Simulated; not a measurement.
# (Hf,Zr)SiO4: Hf₃ZrO₁₆Si₄

A 24-atom cell of (Hf,Zr)SiO4 started in the zircon structure, site fractions Hf 0.750, Zr 0.250, short-range order -0.33 among the nearest mixed sites of the first mixed sublattice (0 is random, a negative value favours unlike neighbours), space group P-4m2 at the end, an ordered arrangement that its symmetry holds.

The numbers are results of r2SCAN (plane waves to 500 eV, PAW), not measurements. Spin–orbit coupling is left out. Its k-point mesh 4×4×4, Fermi–Dirac width 0.01 eV.

```
Item                                                                                             Result
---------------------------------------------------------  --------------------------------------------
volume per atom                                                                                10.82 Å³
Hf–O bonds (within 1.22 times the sum of covalent radii)   2.192 Å on average, from 2.119 to 2.268 (24)
O–Si bonds (within 1.22 times the sum of covalent radii)   1.623 Å on average, from 1.623 to 1.624 (16)
O–Zr bonds (within 1.22 times the sum of covalent radii)    2.201 Å on average, from 2.127 to 2.274 (8)
Hf–Si bonds (within 1.22 times the sum of covalent radii)   2.989 Å on average, from 2.987 to 2.991 (6)
r2SCAN gap over the mesh and listed points off it                                               5.35 eV
```

```
CELL_PARAMETERS angstrom
      0.00000     0.00000    -5.97838
      0.00000     6.59039     0.00000
      6.59039     0.00000     0.00000
ATOMIC_POSITIONS crystal
  Hf 0.99949 0.00000 0.00000
  Hf 0.50051 0.50000 0.50000
  Zr 0.75000 0.50000 0.00000
  Hf 0.25000 0.00000 0.50000
  Si 0.75000 0.00000 0.50000
  Si 0.25000 0.50000 0.00000
  Si 0.49913 0.00000 0.00000
  Si 0.00087 0.50000 0.50000
  O  0.18043 0.31533 0.50000
  O  0.68008 0.81643 0.00000
  O  0.93011 0.00000 0.68451
  O  0.42899 0.50000 0.18514
  O  0.68008 0.18357 0.00000
  O  0.18043 0.68467 0.50000
  O  0.93011 0.00000 0.31549
  O  0.42899 0.50000 0.81486
  O  0.56989 0.18451 0.50000
  O  0.07101 0.68514 0.00000
  O  0.31957 0.00000 0.18467
  O  0.81992 0.50000 0.68357
  O  0.56989 0.81549 0.50000
  O  0.07101 0.31486 0.00000
  O  0.81992 0.50000 0.31643
  O  0.31957 0.00000 0.81533
```
